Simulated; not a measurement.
## SnS: pressure series

Base system: SnS in the GeS type structure (space group Pnma, No. 62; a = 11.184 Å, b = 3.957 Å, c = 4.441 Å; layered, stacked along the Cartesian x axis).

Cell and atoms are relaxed at each pressure.

All numbers come from r2SCAN+rVV10 (PAW; 500 eV plane waves; without spin-orbit coupling).

Computed cases, in order: 0 GPa (base); pressure 0.9 GPa; pressure 4.5 GPa; pressure 9 GPa; pressure 15 GPa; pressure 22.5 GPa; pressure 30 GPa.

Between which two neighbouring cases does the band gap open or close?

Between pressure 4.5 GPa (0.45 eV) and pressure 9 GPa (zero). The whole series: 0 GPa (base): 1.02 eV; pressure 0.9 GPa: 0.92 eV; pressure 4.5 GPa: 0.45 eV; pressure 9 GPa: zero; pressure 15 GPa: zero; pressure 22.5 GPa: zero; pressure 30 GPa: zero.

The mesh was chosen for an insulator and is coarse for the gapless case. Load acts through the strain it causes; cell and atoms are relaxed under it. Stability against distortions was not tested. No other phases were tried under pressure. The final runs are not spin-polarised. Along this pressure series the atoms shift steadily towards more symmetric positions, and between pressure 15 GPa and pressure 22.5 GPa the space group changes from Pnma to Cmcm. A zero or small gap of SnS under pressure 9 GPa and SnS under pressure 15 GPa can be the functional's error rather than a property of the material.
